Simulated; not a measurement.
The starting structures come from a database of crystals and need not be the phases stable at ambient conditions.

**Curie temperature of FePd₃ (Pm-3m, Cu3Au type, 4 atoms a cell, 14.4 Å³ an atom, 4 GPa at this level, PBE in place of PBEsol) from its couplings**

The numbers are results of PBE (plane waves, PAW), not measurements.

The ferromagnetic order is imposed; it is stable against small rotations but was not shown to be the lowest.

Couplings at constrained moments on a 10×10×10 mesh. Fermi-Dirac width 0.1 eV. Tables hold the largest couplings alone. The code flags the spin-wave stiffness as unsettled on this mesh, so distant couplings and the temperatures carry a mesh error.

Convention: E = −Σ J_ij e_i·e_j over ordered pairs i ≠ j of unit vectors, so each pair counts twice and J > 0 favours parallel moments.

```json
[
 {"site": "Fe1", "partner": "Fe1", "distance (Å)": "3.86", "neighbours": "6", "J (meV)": "7.74"},
 {"site": "Fe1", "partner": "Fe1", "distance (Å)": "5.47", "neighbours": "12", "J (meV)": "-1.43"},
 {"site": "Fe1", "partner": "Fe1", "distance (Å)": "6.69", "neighbours": "8", "J (meV)": "1.25"},
 {"site": "Fe1", "partner": "Fe1", "distance (Å)": "7.73", "neighbours": "6", "J (meV)": "0.59"},
 {"site": "Fe1", "partner": "Fe1", "distance (Å)": "8.64", "neighbours": "24", "J (meV)": "0.19"}
]
```

The sum over all neighbours within the mesh's period is J₀ = 57.7 meV.

Q: Give the mean-field Curie temperature for classical moments, and say how the Tyablikov value compares.

A: k_B T = (2/3) J₀, T = 2 × 57.7 meV / (3 × 0.08617 meV/K) = 446 K. Tyablikov's decoupling gives 360 K, 80 % of it.
